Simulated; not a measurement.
The parent structure is CdSe in the zinc blende structure (space group F-43m, No. 216; a = 6.1963 Å). Axes: x, y, z lie along the cube axes.

(Cell as relaxed with PBE.)

Levels (PAW): PBE (420 eV, scalar-relativistic without spin-orbit coupling); PBEsol (420 eV, spin-orbit coupling left out).

Each level relaxes its own structure.

```json
[
 {"base": "volume per atom", "PBE": "29.74 Å³", "PBEsol": "28.12 Å³"},
 {"base": "lattice parameter a", "PBE": "6.196 Å", "PBEsol": "6.082 Å"},
 {"base": "band gap", "PBE": "0.49 eV", "PBEsol": "0.48 eV"}
]
```

Perturbation: the symmetric strain tensor [-0.0003 0.0005 0.0122; 0.0005 0.0329 0.0108; 0.0122 0.0108 -0.0034]; the atoms relax in the strained cell.

| quantity | PBE | PBEsol |
|---|---|---|
| stress (xx, yy, zz, yz, xz, xy; compression positive) | (-1.03, -1.68, -0.97, -0.46, -0.54, -0.03) GPa | (-1.22, -1.89, -1.17, -0.50, -0.58, -0.03) GPa |
| energy relative to the base (free energy F) | +6.9 meV/atom | +7.2 meV/atom |
| shortest interatomic distance | 2.699 Å | 2.650 Å |

PBE's shortest interatomic distance lies 0.0484 Å above PBEsol's (1.8 %). Neither level is exact; PBEsol is the comparison here, not a measurement.

Whether these cells are dynamically stable was not tested.
